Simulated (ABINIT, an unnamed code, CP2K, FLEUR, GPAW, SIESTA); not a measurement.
## Code comparison for BPO4 (I-4, 6 atoms in the cell)

Self-consistent single point.

```
BPO4
1.0
   -2.13000     2.13000     3.26259
    2.13000    -2.13000     3.26259
    2.13000     2.13000    -3.26259
B P O
1 1 4
Direct
  0.25000   0.75000   0.50000
  0.00000   0.00000   0.00000
  0.26534   0.38482   0.39680
  0.61518   0.01198   0.88052
  0.98802   0.86854   0.60320
  0.13146   0.73466   0.11948
```

Shared settings, as the unnamed code writes them: kpoints.mp_grid.grid = 6 6 6; scf.occupations.method = fixed. Potentials and cutoffs stand in the table.

```
code                                                                                                                       model  pressure (GPa)  largest force (eV/Å)  gap on the mesh (eV)           cutoff
------  ------------------------------------------------------------------------------------------------------------------------  --------------  --------------------  --------------------  ---------------
CP2K                                        LDA (Pade form), GPW, DZVP-MOLOPT-SR-GTH basis, GTH-PADE potentials (GTH_POTENTIALS)           13.68                 1.331                 8.365      grid 450 Ry
FLEUR                                               LDA (Perdew-Zunger), all-electron FLAPW (FLEUR), scalar-relativistic valence               –                 1.351                 7.859  Kmax 4.8 1/bohr
ABINIT                                           LDA (PW92), norm-conserving pseudopotentials (PseudoDojo nc-sr-04 LDA standard)           10.84                 1.002                 7.924            42 Ha
unnamed                                                                                      LDA (PW92), PAW files made with PBE           12.04                 1.288                 7.857          default
SIESTA  LDA PW92, numerical atomic orbitals DZP, PseudoDojo LDA standard norm-conserving potentials (rewritten from UPF to PSML)           13.42                 1.617                 8.544      grid 400 Ry
GPAW                                                               LDA (Perdew-Wang 92), GPAW PAW datasets LDA (gpaw-data 1.0.1)               –                 1.792                 7.903           950 eV
```

A dash marks a value that a program does not give, or that is left out as unsure.

Gaps are read on the mesh.

The spread over the programs that give each value: pressure within 2.84 GPa; largest force within 0.790 eV/Å; gap on the mesh within 0.687 eV.

CP2K and SIESTA use small atom-centred bases, whose incompleteness enters pressures, forces and empty levels differently from a plane-wave cutoff. FLEUR treats all electrons, but the usual bases taken here (sphere radii, linearisation, local orbitals, empty states) were not tested for convergence, so the values are no reference for the others. The unnamed code's pressure is given at a fixed set of plane waves, as the other plane-wave codes print theirs; with its correction for the finite basis it is 12.72 GPa (the shift of 0.68 GPa shows how far the cutoff is from converged). The pressure of GPAW is left out: its cutoff lies under the one at which its stress was checked. In the pressure, CP2K (by 2.24) and SIESTA (by 1.99) lie more than 1 GPa from the median of the plane-wave programs. In the gap, CP2K (by 0.462) and SIESTA (by 0.641) lie more than 0.12 eV from the median of the plane-wave programs. In the largest force, the plane-wave programs themselves set the whole spread, from 1.002 (ABINIT) to 1.792 eV/Å (GPAW). With one geometry and an LDA throughout, this is a numerical difference of potentials and cutoffs, not physics, and none of these forces is a reference.

The starting cell comes from a database of computed structures (which also holds hypothetical and non-ambient phases and stackings), without a prior relaxation at this level. Its lattice was rescaled by a random factor within 2.5 % of one.

Keys are those of the unnamed code.
